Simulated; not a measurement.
The reference is FeSi (space group P2_13, No. 198; a = 4.4478 Å; non-magnetic).

Structures relaxed with PBE, spin-orbit coupling left out, earlier PAW set.

Base:

Simulated powder pattern, Mo Kα, λ = 0.71073 Å (kinematic, ideal powder, no thermal factors, no anomalous dispersion; the 8 strongest lines at most, above 2 %, up to 2θ = 40°):

```
2θ (°)  I/Imax (%)    hkl
------  ----------  -----
12.98           18  (110)
15.91           14  (111)
20.58          100  (210)
22.57           51  (211)
30.73           13  (311)
33.49          7.0  (302)
34.79           30  (312)
37.28          8.1  (400)
```

Now apply this change: every Fe is replaced by Be; the structure is relaxed again.

Q: How do the reflections move or split?

A: 
Simulated powder pattern, Mo Kα, λ = 0.71073 Å (kinematic, ideal powder, no thermal factors, no anomalous dispersion; the 8 strongest lines at most, above 2 %, up to 2θ = 40°):

```csv
2θ (°),I/Imax (%),hkl
12.79,46,(110)
15.68,32,(111)
18.12,11,(200)
20.28,100,(210)
22.24,45,(211)
28.84,14,(301)
32.99,14,(320)
34.27,35,(312)
```

The indices refer to each structure's own conventional cell; one index is shown for lines that coincide.

Stability against distortions was not tested. As relaxed here, BeSi is a hypothetical phase, not in the database extracts checked. Seeded moments were not kept for the base. All final runs are without spin polarisation.
